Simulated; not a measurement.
## SnO, pressure series

The reference is SnO in the litharge type structure (space group P4/nmm, No. 129; layered, stacked along the Cartesian z axis).

```
CELL_PARAMETERS angstrom
      3.83710     0.00000     0.00000
      0.00000     3.83710     0.00000
      0.00000     0.00000     4.75861
ATOMIC_POSITIONS crystal
  Sn 0.50000 0.00000 0.24344
  Sn 0.00000 0.50000 0.75656
  O  0.00000 0.00000 0.00000
  O  0.50000 0.50000 0.00000
```

Cell and atoms are relaxed at each pressure.

Level of theory: PBE-D3(BJ)/PAW, no spin-orbit coupling.

Computed cases, in order: pressure −1 GPa; 0 GPa (base); pressure 0.9 GPa; pressure 2.1 GPa; pressure 4.5 GPa; pressure 9 GPa; pressure 15 GPa; pressure 22.5 GPa; pressure 30 GPa.

**Question.** Between which two neighbouring cases does the band gap open or close?

**Answer.** Between pressure −1 GPa (0.21 eV) and 0 GPa (base) (zero). The whole series: pressure −1 GPa: 0.21 eV; 0 GPa (base): zero; pressure 0.9 GPa: zero; pressure 2.1 GPa: zero; pressure 4.5 GPa: zero; pressure 9 GPa: zero; pressure 15 GPa: zero; pressure 22.5 GPa: zero; pressure 30 GPa: zero.

Load acts through the strain it causes; cell and atoms are relaxed under it. Stability against distortions was not tested. No other phases were tried under pressure. All final runs are without spin polarisation. At 0 GPa the bands overlap by only about 0.01 eV, so the closing lies close to that pressure at this level. Real SnO is a semiconductor at ambient pressure: PBE underestimates gaps, and the zero gap at 0 GPa is a miss of the method.
